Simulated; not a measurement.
# K2Sn2O3: response to strain

The parent structure is K2Sn2O3 (space group R-3m, No. 166; a = 6.022 Å, c = 14.089 Å (hexagonal axes)). Axes: x lies along a and z along c of the hexagonal cell.

Strains are applied to the cell and any free atomic positions relax; under biaxial strain the out-of-plane vector relaxes too; under stress the whole cell relaxes.

All numbers come from PBEsol, no spin-orbit coupling.

Notes on the quantities. energy relative to the base: free energy F.

```json
[
 {"case": "base", "hole mass": "0.35 mₑ along c, 0.15 mₑ across (at Γ)", "band gap": "0.98 eV", "width of the top valence band": "1.81 eV", "energy relative to the base": "0 meV/atom"},
 {"case": "biaxial strain −2.09 %, plane normal [001], relaxed out of plane", "hole mass": "0.32 mₑ out of plane, 0.13 mₑ in plane (at Γ)", "band gap": "0.87 eV", "width of the top valence band": "1.91 eV", "energy relative to the base": "+6.3 meV/atom"},
 {"case": "isotropic strain −2.50 %", "hole mass": "0.34 mₑ along c, 0.10 mₑ across (at Γ)", "band gap": "0.73 eV", "width of the top valence band": "1.98 eV", "energy relative to the base": "+13 meV/atom"},
 {"case": "isotropic strain −2.47 %", "hole mass": "0.34 mₑ along c, 0.10 mₑ across (at Γ)", "band gap": "0.73 eV", "width of the top valence band": "1.97 eV", "energy relative to the base": "+12 meV/atom"},
 {"case": "uniaxial stress, 5 GPa compression along z", "hole mass": "0.33 mₑ along z, 0.12 mₑ across (at Γ)", "band gap": "0.77 eV", "width of the top valence band": "1.87 eV", "energy relative to the base": "+19 meV/atom"}
]
```

Effective masses come from finite differences of ±0.01 Å⁻¹. Stability under load was not tested beyond the relaxation.
